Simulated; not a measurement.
**How the enthalpy of formation of CsCl-type CaO (model structure) moves with the method**

No measured value is used here.

### Question
Put these levels in order of the enthalpy of formation that they give for CsCl-type CaO (model structure), smallest first: HSE06, LDA, PBE, PBEsol, r²SCAN.

### Answer
LDA (-2.895 eV/atom), r²SCAN (-2.742 eV/atom), PBEsol (-2.582 eV/atom), HSE06 (-2.500 eV/atom), PBE (-2.455 eV/atom)

HSE06: hybrids on metals are sensitive to the k mesh and can open a false gap. Each level is taken at its own relaxed cell. The program's density-functional and Hartree–Fock values are scalar-relativistic unless marked +SOC, with PAW data made under PBE.

A model structure was made by putting elements into a prototype or built by hand; it is no filed structure, need not be a known phase, and can be a saddle point held by its symmetry.
